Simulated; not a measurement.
The reference is NbN in the rock salt structure (space group Fm-3m, No. 225; a = 4.3801 Å).

Modification: every Nb is replaced by Y; the structure is relaxed again.

Levels (PAW): PBEsol (420 eV, scalar-relativistic without spin-orbit coupling); r2SCAN (500 eV, scalar-relativistic without spin-orbit coupling); HSE06 (420 eV, spin-orbit coupling left out).

One geometry, relaxed with PBEsol, under each level:

Notes on the quantities. hole mass: degenerate bands, along [100].

| level | band gap | lowest conduction level above the VBM at special points | electron mass | hole mass | pressure |
|---|---|---|---|---|---|
| PBEsol | 0.08 eV | X 0.08 eV; U 2.43 eV; K 2.43 eV; Γ 3.13 eV | – | 0.16, 0.99, 0.99 mₑ (at Γ) | 0.0 kbar |
| r2SCAN | 0.54 eV | X 0.54 eV; U 2.88 eV; K 2.88 eV; Γ 3.59 eV | 1.3 mₑ along k, 0.14 mₑ across (at X) | 0.17, 1.1, 1.1 mₑ (at Γ) | 43.4 kbar |
| HSE06 | 1.05 eV | X 1.05 eV; U 3.53 eV; K 3.53 eV; Γ 4.35 eV | – | – | – |

Single points use the geometry relaxed with PBEsol. Their cutoffs differ, which shifts pressures a little. HSE06 gaps are upper bounds (no full band path). Masses are band curvatures over ±0.01 Å⁻¹ around the edge. Along k means along the line from Γ to the band edge. Whether these cells are dynamically stable was not tested. All final runs are without spin polarisation. The zero or small gap of YN can change with the level of theory.
